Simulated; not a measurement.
Pressure series in CrAs

Base system: CrAs (space group Pnma, No. 62; a = 5.637 Å, b = 3.176 Å, c = 6.126 Å; ferromagnetic).

Cell and atoms are relaxed at each pressure.

Calculations: PBEsol (plane waves to 420 eV, PAW, no spin-orbit coupling).

Notes on the quantities. enthalpy: H = E + PV relative to the base's energy.

```
change            volume per atom       enthalpy  largest site moment
----------------  ---------------  -------------  -------------------
base                     13.71 Å³              –              0.78 μB
pressure 0.3 GPa                …  +0.03 eV/atom              0.77 μB
pressure 0.7 GPa         13.65 Å³  +0.06 eV/atom              0.76 μB
pressure 1.5 GPa                …  +0.13 eV/atom                    …
```

Task: Fill in the withheld entries from the trend.

Result: 
- pressure 0.3 GPa, volume per atom: 13.68 Å³
- pressure 1.5 GPa, volume per atom: 13.58 Å³
- pressure 1.5 GPa, largest site moment: 0.72 μB

Only ferromagnetic order was run. Real CrAs is a helical antiferromagnet at low temperature, with larger moments, and this small cell can't hold the helix. Load acts through the strain it causes; cell and atoms are relaxed under it. Whether these cells are dynamically stable was not tested.

The program is a first-principles code.
